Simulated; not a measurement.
**Response to strain in TiB2**

Start from TiB2 (space group P6/mmm, No. 191; a = 3.032 Å, c = 3.224 Å; relaxed with 0.1 eV smearing). Axes: x lies along a and z along c of the hexagonal cell.

Strains are applied to the cell and any free atomic positions relax.

Computed with PBE (PAW; 420 eV plane waves; scalar-relativistic without spin-orbit coupling).

Candidates:
(a) uniaxial strain ε_zz = +1.50 %
(b) uniaxial strain ε_zz = −3.00 %
(c) uniaxial strain ε_zz = −2.00 %

Notes on the quantities. energy relative to the base: free energy F.

Task: Order them by energy relative to the base, lowest first.

Result: (a) uniaxial strain ε_zz = +1.50 % (+2.6 meV/atom), (c) uniaxial strain ε_zz = −2.00 % (+5.0 meV/atom), (b) uniaxial strain ε_zz = −3.00 % (+11 meV/atom)

Stability against distortions was not tested. The final runs are not spin-polarised.
